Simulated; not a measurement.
Start of a relaxation of Ga(As,Sb) alloy cell Ga9As2Sb7 (zinc blende start), prepared with a machine-learned potential:

```xyz
54
Lattice="-0.0001 9.1704 9.1704 9.1704 -0.0001 9.1703 9.1703 9.1703 0.0000" Properties=species:S:1:pos:R:3 pbc="T T T"
Ga    -0.0655     0.0977    -0.0662
Ga     3.1230     3.1241    -0.0618
Ga     6.0236     6.0332     0.0724
Ga     3.1329     0.0950     3.1197
Ga     6.0439     2.9933     2.9880
Ga     9.1494     6.1045     3.0779
Ga     6.1051     0.1417     6.1159
Ga     9.1690     3.0638     6.2456
Ga    12.1533     6.0406     6.2071
Ga     0.0164     3.0448     3.0394
Ga     3.1401     6.0309     2.9636
Ga     6.1152     9.1623     3.0568
Ga     3.1409     2.9700     6.0305
Ga     6.1351     6.1040     6.1048
Ga     9.1692     9.1605     6.1206
Ga     6.2020     2.9774     9.0822
Ga     9.2523     6.0408     9.0852
Ga    12.2271     9.1543     9.1621
Ga    -0.0135     6.1097     6.1128
Ga     3.1315     9.2665     6.1878
Ga     6.0266    12.1504     6.2101
Ga     3.0706     6.1219     9.1724
Ga     6.1130     9.3222     9.1703
Ga     9.0766    12.1402     9.2445
Ga     6.1127     6.1186    12.2269
Ga     9.0979     9.2540    12.1557
Ga    12.2193    12.2146    12.2433
Sb     1.5855     1.5605     1.4717
As     4.5857     4.5145     1.5149
Sb     7.6320     7.6413     1.4849
As     4.6394     1.5498     4.5637
Sb     7.6209     4.4895     4.5762
Sb    10.7425     7.6411     4.5946
As     7.6409     1.5367     7.6081
As    10.7196     4.5333     7.6614
Sb    13.7813     7.6381     7.6145
Sb     1.5854     4.5733     4.5724
Sb     4.5554     7.6412     4.5865
Sb     7.6143    10.7159     4.6137
Sb     4.5953     4.5328     7.6296
Sb     7.6288     7.6675     7.6964
Sb    10.6972    10.7296     7.6409
Sb     7.6547     4.5746    10.6450
Sb    10.6824     7.6128    10.7030
Sb    13.7826    10.7162    10.6728
Sb     1.5294     7.6959     7.6424
As     4.5769    10.7322     7.6957
Sb     7.6026    13.7156     7.6842
Sb     4.6105     7.7211    10.6860
As     7.5752    10.7214    10.7078
Sb    10.6701    13.7292    10.6821
Sb     7.6167     7.7241    13.7668
Sb    10.6612    10.7093    13.8063
Sb    13.7424    13.7445    13.8102
```

Calculation: PBE (plane waves to 420 eV, PAW). Spin–orbit coupling is left out. Its k-point mesh 2×2×2 shifted by 0.5, 0.5, 0.5, Fermi–Dirac width 0.01 eV.

Held fixed: nothing of the cell; free forces relaxed under 0.03 eV/Å.

Q: What does it relax into, and how much energy is released?

A: The energy falls by 0.105 eV, and the end has space group P1.

```xyz
54
Lattice="-0.0292 9.1534 9.1536 9.1545 -0.0305 9.1549 9.1524 9.1526 -0.0284" Properties=species:S:1:pos:R:3 pbc="T T T"
Ga    -0.0811     0.0730    -0.0745
Ga     3.1101     3.1155    -0.0680
Ga     6.0223     6.0250     0.0562
Ga     3.1256     0.0581     3.1288
Ga     6.0376     2.9830     2.9756
Ga     9.1514     6.0973     3.0349
Ga     6.1006     0.1149     6.0948
Ga     9.1566     3.0323     6.2261
Ga    12.1212     6.0031     6.1601
Ga    -0.0142     3.0486     3.0500
Ga     3.1137     6.0252     2.9597
Ga     6.0906     9.1483     3.0320
Ga     3.1178     2.9668     6.0227
Ga     6.0957     6.0971     6.0894
Ga     9.1398     9.1354     6.0837
Ga     6.1707     2.9546     9.0756
Ga     9.2261     6.0059     9.0694
Ga    12.1922     9.1271     9.1279
Ga    -0.0155     6.1010     6.0979
Ga     3.1037     9.2292     6.1630
Ga     6.0017    12.1256     6.1609
Ga     3.0268     6.0887     9.1528
Ga     6.0820     9.2835     9.1436
Ga     9.0506    12.1201     9.2041
Ga     6.0789     6.0772    12.2016
Ga     9.0548     9.2015    12.1162
Ga    12.1849    12.1837    12.1849
Sb     1.5539     1.5510     1.5002
As     4.5737     4.5233     1.4945
Sb     7.6078     7.6260     1.4870
As     4.6143     1.5348     4.5557
Sb     7.6173     4.5240     4.5718
Sb    10.6989     7.6160     4.5800
As     7.6304     1.5250     7.6036
As    10.6974     4.5164     7.6382
Sb    13.7296     7.6006     7.6077
Sb     1.5545     4.5576     4.5561
Sb     4.5628     7.6272     4.5667
Sb     7.5969    10.6786     4.5793
Sb     4.5868     4.5320     7.6106
Sb     7.6218     7.6312     7.6425
Sb    10.6676    10.6718     7.6070
Sb     7.6375     4.5391    10.6415
Sb    10.6698     7.5898    10.6520
Sb    13.7399    10.6585    10.6406
Sb     1.5065     7.6669     7.6295
As     4.5541    10.7170     7.6596
Sb     7.5700    13.6969     7.6410
Sb     4.5724     7.6674    10.6791
As     7.5494    10.6876    10.6671
Sb    10.6365    13.7002    10.6599
Sb     7.5929     7.6543    13.7271
Sb    10.6429    10.6737    13.7509
Sb    13.6916    13.6905    13.7523
```
